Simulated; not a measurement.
Start from ZnGeP$_{2}$ in the chalcopyrite structure (space group I-42d, No. 122).

Space group I-42d (No. 122); a = 5.424 Å, b = 5.424 Å, c = 10.710 Å, α = 90.00°, β = 90.00°, γ = 90.00°

| atom | site | symmetry | x | y | z |
|---|---|---|---|---|---|
| Zn | 4a | -4.. | 0.0000 | 0.0000 | 0.0000 |
| Ge | 4b | -4.. | 0.0000 | 0.0000 | 0.5000 |
| P | 8d | .2. | 0.2517 | 0.2500 | 0.1250 |
(The calculation used a cell of 8 atoms; values per cell refer to that cell.)

Level of theory: plane-wave PAW DFT at the PBEsol level (unnamed code 420 eV), without spin-orbit coupling.

For the base:

* **Volume per atom**: 19.69 Å³
* **Hole mass**: 0.096 mₑ along c, 0.33 mₑ across (at Γ)

Modification: a hydrostatic pressure of 30 GPa.

Problem. What does the calculation give for the volume per atom and hole mass after the change?

Solution. The volume per atom decreases by 3.887 Å³ to 15.81 Å³; the hole mass changes from 0.096 mₑ along c, 0.33 mₑ across (at Γ) to 0.17 mₑ along c, 0.24 mₑ across (at Γ).

The levels and masses belong to the bands next to the band gap. Load acts through the strain it causes; cell and atoms are relaxed under it. Masses are band curvatures over ±0.01 Å⁻¹ around the edge. Stability against distortions was not tested. Competing high-pressure phases were not computed.
